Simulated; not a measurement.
Start from HfO2 (space group P4_2/nmc, No. 137; a = 3.605 Å, c = 5.265 Å).

All numbers come from PBE (PAW; 420 eV plane waves; no spin-orbit coupling), earlier PAW set.

Base values:

```
Quantity                               Result
----------------------------  ---------------
Gap between the host's bands          4.67 eV
Gap character                 indirect, Z → Γ
```

It is then changed as follows: hole doping at 7.0×10^21 cm⁻³ (0.479 per cell), with a uniform compensating background at fixed cell and a 300 K Fermi–Dirac width.

**Question.** Estimate the effect on the largest internal atomic displacement, gap between the host's bands and gap character.

**Answer.** The largest internal atomic displacement comes out as 0.040 Å; the gap between the host's bands rises by 0.10 eV (4.67 eV → 4.77 eV); the gap character changes from indirect, Z → Γ to indirect, A → Γ.

Charged cell with a jellium background: band edges are those of the host's band count, energies are not comparable with the neutral cell, and many-body gap narrowing is missing. The doped run was not spin-polarised and kept the P4_2/nmc symmetry, so holes that spin-polarise or localise on single oxygen atoms are not covered. With Hf present, leaving out spin-orbit coupling can change the band edges. No phonon test of stability was made. This is not the structure that HfO2 has at room temperature and ambient pressure.
